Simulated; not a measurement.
Thickness series in NaCl

Take NaCl in the rock salt structure (space group Fm-3m, No. 225; a = 5.6956 Å) as the base. Axes: x, y, z lie along the cube axes.

Free-standing slabs (2 atom(s) a layer) normal to the z axis with 15 Å of vacuum; in-plane cell held at bulk.

Computed with plane-wave PAW DFT at the PBE level (unnamed code 420 eV), without spin-orbit coupling, earlier PAW set.

Computed cases, in order: 1 layer; 2 layers; 3 layers; 4 layers; 5 layers; 6 layers; 7 layers.

### Question
Between which two neighbouring cases does the gap turn between direct and indirect?

### Answer
Between 1 layer (4.71 eV, indirect, M → Γ) and 2 layers (4.99 eV, direct at Γ). The whole series: 1 layer: 4.71 eV, indirect, M → Γ; 2 layers: 4.99 eV, direct at Γ; 3 layers: 4.96 eV, direct at Γ; 4 layers: 4.97 eV, direct at Γ; 5 layers: 4.97 eV, direct at Γ; 6 layers: 4.98 eV, direct at Γ; 7 layers: 4.98 eV, direct at Γ.

Gaps are read on the SCF mesh and a high-symmetry path. Whether these cells are dynamically stable was not tested. Labels are those of the standard path for the cell's own space group.
